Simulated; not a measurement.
Phonon-limited resistivity of YB2 (P6/mmm) against temperature in μΩ·cm, PBEsol, DFPT electron-phonon coupling, linearised Boltzmann equation, harmonic crystal at a fixed cell. x, y and z are the axes of this cell:
```yaml
crystal:
  lattice:
    - [3.27397, 0.00000, 0.00000]
    - [-1.63698, 2.83534, 0.00000]
    - [0.00000, 0.00000, 3.82274]
  atoms:
    - { symbol: Y, position: [0.00000, 0.00000, 0.00000] }
    - { symbol: B, position: [0.33333, 0.66667, 0.50000] }
    - { symbol: B, position: [0.66667, 0.33333, 0.50000] }
```

```json
[
 {"T": "50 K", "ρ (x, y)": "0.091", "ρ (z)": "0.109"},
 {"T": "77 K", "ρ (x, y)": "0.52", "ρ (z)": "0.59"},
 {"T": "100 K", "ρ (x, y)": "1.16", "ρ (z)": "(withheld)"},
 {"T": "150 K", "ρ (x, y)": "3.2", "ρ (z)": "3.6"},
 {"T": "200 K", "ρ (x, y)": "5.9", "ρ (z)": "6.8"},
 {"T": "250 K", "ρ (x, y)": "8.9", "ρ (z)": "10.6"},
 {"T": "273 K", "ρ (x, y)": "10.3", "ρ (z)": "12.5"},
 {"T": "300 K", "ρ (x, y)": "(withheld)", "ρ (z)": "14.6"},
 {"T": "350 K", "ρ (x, y)": "15.2", "ρ (z)": "18.7"},
 {"T": "400 K", "ρ (x, y)": "18.3", "ρ (z)": "23"},
 {"T": "500 K", "ρ (x, y)": "(withheld)", "ρ (z)": "31"},
 {"T": "600 K", "ρ (x, y)": "30", "ρ (z)": "38"},
 {"T": "800 K", "ρ (x, y)": "42", "ρ (z)": "53"}
]
```

Task: Complete the blanks.

Result: 
- 100 K, ρ (z): 1.29
- 300 K, ρ (x, y): 12.0
- 500 K, ρ (x, y): 24

A metal at this level (no band gap). Only scattering by harmonic phonons is included (no impurities, grain boundaries, electron-electron scattering or thermal expansion). Spin-orbit coupling is left out. The run warned that the eigensolver left some states short of its tolerance. Halving the electron mesh (28x28x24) moves the resistivity by up to 7 %. Smearing 0.20 eV; phonons on a 5x5x4 q mesh, which this run doesn't test and which matters most at low temperature.
